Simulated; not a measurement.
Output of an unnamed-code run (abridged):

```
WARN dft: RAYON_NUM_THREADS=1 ignored (pool sized by the plan → 1); use --threads N
basis.fft_grid_basis auto: the FFT boxes are laid along the combinations [[1, 0, -1], [0, 1, -1], [0, 0, 1]] of the cell's own vectors, 4.509, 4.509 and 8.595 …
Pseudopotentials: kind: paw
Pseudopotential: K, paw, valence charge 9
Pseudopotential: Y, paw, valence charge 11
Pseudopotential: Te, paw, valence charge 16
Crystal: 4 atoms, lattice volume = 144.220 Å³
Basis set: ecut = 420.4159175005146 eV, 2811 PW (Γ), FFT grids on a1−a3, a2−a3, a3
Bands: 32, of which v1, the nominal top of the filled ones, is band 26 counted from 1 (25 counted from 0)
Symmetry: 6 space group operations
Space group: R3m (ITA 160), of the structure as read, at distance tolerance 5.2e-5 Å
k-points: 44 of 343 (time reversal used)
PAW frozen core: K, regenerated for the run's functional, and the local potential with it
PAW frozen core: Y, regenerated for the run's functional, and the local potential with it
PAW frozen core: Te, regenerated for the run's functional, and the local potential with it
Initial density: superposition of atomic densities (neutral atoms: chi_scale 0, normalization atom), corrected by the library's trained network
Initial wavefunctions: pseudopotential atomic-orbital guess
Eigensolver: davidson
Functional: x = slater, c = lda
SCF iter   1: F=—  HF=-18901.820059 eV  |F-HF|=—  |Δ(HF+E_count)|=         —  Δρ=4.60e-3  dr2=1.39e-2  ethr=1.77e-3  ⟨swp⟩=7.0  Hψ=6014  notcnv=0
all-band conjugate gradients solve this SCF's bands
preconditioner: auto → Resta (q_TF=auto, 2.302 Å⁻¹)
SCF iter   2: F=—  HF=-18901.817746 eV  |F-HF|=—  |Δ(HF+E_count)|=   2.31e-3  Δρ=2.41e-3  dr2=3.69e-3  ethr=2.67e-5  ⟨swp⟩=2.8  Hψ=3071  notcnv=0  defer=5
SCF iter   3: F=—  HF=-18901.817323 eV  |F-HF|=—  |Δ(HF+E_count)|=   4.23e-4  Δρ=3.90e-4  dr2=2.15e-4  ethr=7.10e-6  ⟨swp⟩=1.2  Hψ=1568  notcnv=0  defer=5
SCF iter   4: F=—  HF=-18901.817329 eV  |F-HF|=—  |Δ(HF+E_count)|=   5.97e-6  Δρ=8.30e-5  dr2=1.51e-5  ethr=4.14e-7  ⟨swp⟩=2.0  Hψ=1614  notcnv=0  defer=5
SCF iter   5: F=—  HF=-18901.817337 eV  |F-HF|=—  |Δ(HF+E_count)|=   7.77e-6  Δρ=2.40e-5  dr2=1.91e-6  ethr=2.90e-8  ⟨swp⟩=2.0  Hψ=1658  notcnv=0  defer=5
SCF iter   6: F=—  HF=-18901.817337 eV  |F-HF|=—  |Δ(HF+E_count)|=   1.57e-7  Δρ=7.97e-6  dr2=2.04e-7  ethr=3.67e-9  ⟨swp⟩=2.7  Hψ=2201  notcnv=0  defer=5
SCF iter   7: F=-18901.817337 eV  HF=-18901.817337 eV  |F-HF|=2.67e-9  |Δ(HF+E_count)|=   4.39e-8  Δρ=2.76e-6  dr2=1.47e-8  ethr=1.92e-10  ⟨swp⟩=10.3  Hψ=6481  notcnv=0
SCF 1 converged in 7 iterations: F = -18901.817337 eV  dr2 = 1.47e-8
SCF converged after 7 iterations
Free energy (F): -18901.817337 eV
Harris-Foulkes:  -18901.817337 eV  (|F-HF|=2.67e-9)
Internal energy: -18901.817337 eV  (E = F + TS)
E sigma→0 (E₀):  -18901.817337 eV
Entropy (-TS):   -0.000000 eV (-0.000 meV/atom)
Fermi energy:    6.776836 eV
--- Per-component energies (eV) ---
  E_band       = -808.404866
  E_kinetic    = 920.857512
  E_local      = -4333.124754  (includes V_loc(G=0)·N_el)
  E_nonlocal   = -539.778730
  E_hartree    = 2284.971653
  E_xc         = -552.442962
  E_vxc        = -571.945785  (∫ρ·V_xc dr)
  E_paw        = -12488.283995  (= ΣΔE_a)
  E_vpaw       = -854.357082  (= ΣTr[D̂ρ^β])
  E_aug_tail   = -0.000387  (compensation charges beyond the density's cutoff)
  E_ewald      = -4195.960081
  E_core_change = 1.944408  (= ΣΔE_core)
  E_smearing   = -0.000000  (= −TS)
  E_closure    = 0.000000  (closes the sum)
  Σ components = -18901.817337   (vs F -18901.817337, Δ=0.00e0)
--- Forces (eV/Å), atoms counted from 1 ---
  atom   1  K      0.00000000    -0.00000000    -0.08248165
  atom   2  Y     -0.00000000     0.00000000     0.05922425
  atom   3  Te    -0.00000000     0.00000001     0.26947367
  atom   4  Te     0.00000000    -0.00000001    -0.24622185
  max |Σ_I F_I| component: 5.59e-6 eV/Å
--- Stress (GPa, compression-positive) ---
       -3.093051       0.000000       0.000000
        0.000000      -3.093051       0.000000
        0.000000       0.000000      -2.916043
  P = ⅓ Tr σ = -3.0340 GPa (-30.340 kbar)
  The stress holds the Pulay correction. Without it, at fixed plane waves, as pw.x and ABINIT print it: P = -3.0505 GPa
--- Band table (eV; the first three rows and the last of 44) ---
  k-point 0: bands = ["-36.5099", "-29.2570", "-29.2570", "-29.2453", "-29.2453", "-29.2448", "-29.2205", "-29.2205", "-29.2101", "-29.2088", "-29.2088", "-23.4811", "-16.5269", "-16.4833", "-16.4833", "-7.2261", "-7.1612", "-7.1612", "-4.3527", [...]
  k-point 1: bands = ["-36.5096", "-29.2569", "-29.2569", "-29.2453", "-29.2452", "-29.2448", "-29.2205", "-29.2204", "-29.2100", "-29.2088", "-29.2087", "-23.4800", "-16.5241", "-16.4944", "-16.4856", "-7.2169", "-7.1842", "-7.1655", "-4.2393", [...]
  k-point 2: bands = ["-36.5089", "-29.2568", "-29.2568", "-29.2454", "-29.2450", "-29.2445", "-29.2204", "-29.2203", "-29.2098", "-29.2088", "-29.2084", "-23.4776", "-16.5209", "-16.5160", "-16.4908", "-7.2358", "-7.1940", "-7.1753", "-3.9756", [...]
  k-point 43: bands = ["-36.5096", "-29.2569", "-29.2569", "-29.2453", "-29.2452", "-29.2448", "-29.2205", "-29.2204", "-29.2100", "-29.2088", "-29.2087", "-23.4800", "-16.5241", "-16.4944", "-16.4856", "-7.2209", "-7.1839", "-7.1655", "-4.1435", [...]
```

The structure:

```
CELL_PARAMETERS angstrom
      2.25442     1.30159     8.19152
     -2.25442     1.30159     8.19152
      0.00000    -2.60318     8.19152
ATOMIC_POSITIONS crystal
  K  0.50204 0.50204 0.50204
  Y  0.00000 0.00000 0.00000
  Te 0.26334 0.26334 0.26334
  Te 0.73666 0.73666 0.73666
```

**Question.** Reconstruct the input of this run.

**Answer.** Other spellings and defaults could give the same log, and not every line can be read from it. The input that was run (DFT, LDA (PW92), plane waves, default PAW files made with PBE):

Unnamed-code input:
```yaml
crystal:
  lattice:
    - [2.254423, 1.301592, 8.191524]
    - [-2.254423, 1.301592, 8.191524]
    - [0.000000, -2.603183, 8.191524]
  atoms:
    - { symbol: K, position: [0.502035, 0.502035, 0.502035] }
    - { symbol: Y, position: [0.000000, 0.000000, 0.000000] }
    - { symbol: Te, position: [0.263339, 0.263339, 0.263339] }
    - { symbol: Te, position: [0.736661, 0.736661, 0.736661] }
basis:
  ecutwfc: 30.9 Ry
kpoints:
  mp_grid:
    grid: [7, 7, 7]
hamiltonian:
  xc: lda
  pseudopotentials:
    kind: paw
scf:
  occupations:
    method: fermi_dirac
    width: 0.0037 Ry
output:
  forces: true
  eigenvalues: true
  stress: true
```

The starting cell comes from a database of computed structures (which also holds hypothetical and non-ambient phases and stackings), without a prior relaxation at this level. Its lattice was rescaled by up to half a per cent. One atom was moved a little off its site on purpose. Spin-orbit coupling is off. With a pressure of about -3 GPa the cell is away from its equilibrium volume at this level. The unnamed code's pressure includes its estimate of the finite-basis (Pulay) stress.

The unnamed code is an electronic-structure program.
